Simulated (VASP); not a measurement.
Li2S: transverse stress against strain

Li2S (antifluorite, Fm-3m, 15.066 Å³/atom and stress up to 0.02 GPa in the relaxed cell, cube axes along x, y and z) under an equal strain ε along x and y, with z held. PBEsol in VASP (plane waves, PAW), 600 eV, 10×10×10 Γ-centred mesh, Gaussian smearing 0.05 eV; ions are relaxed, or left where forces stay under 0.02 eV/Å, within the symmetry of each cell. Stress is positive for a compressed cell.

Here s stands for strain and y for stress zz.

| strain (%) | stress zz (GPa) |
|---|---|
| -3.00 | ? |
| -1.50 | 0.66 |
| -1.00 | 0.42 |
| -0.50 | 0.19 |
| 0.00 | -0.02 |
| 0.50 | -0.22 |
| 1.00 | -0.41 |
| 1.50 | -0.58 |

**Question.** Using a straight line, estimate the missing y at s = -3.00 from the other rows, showing the fit.

**Answer.** Means: s 0, y 0.006. About the means, the sum of products is -2.8950 and the sum of squares of s is 7.0000; the slope is their ratio. Least squares gives y = 0.006 - 0.4136·s. Residuals (row less fit): 0.034, 0.000, -0.023, -0.026, -0.019, -0.002, 0.034; standard error 0.028 (degrees of freedom: 5). The slope gives the elastic constant 2C12 = 41 ± 1 GPa (± standard error of the fit, which holds the terms cut off). At the withheld row, y = 0.006 - 0.4136 × (-3.0) = 1.247 GPa. The calculation gives 1.48 GPa, 0.233 GPa above the prediction (11.3 % of the range of y in the table). The row lies outside the fitted rows, so this is an extrapolation. From the scatter of the fitted rows alone, a prediction at this place has a standard error of 0.043 GPa, so the miss is 5.4 times that.

A polynomial of degree 2 through the 12 other runs of the series gives 1.47 there, so most of the miss is curvature that the fit leaves out. Rows are the converged runs of the series near zero and its far end, less any whose ions stayed unrelaxed beside relaxed ones; series whose fitted rows scatter by over a few per cent of the range, as at a crossing or softening among them, aren't shown in this form. Most that stay on the fit to the last digits aren't either.
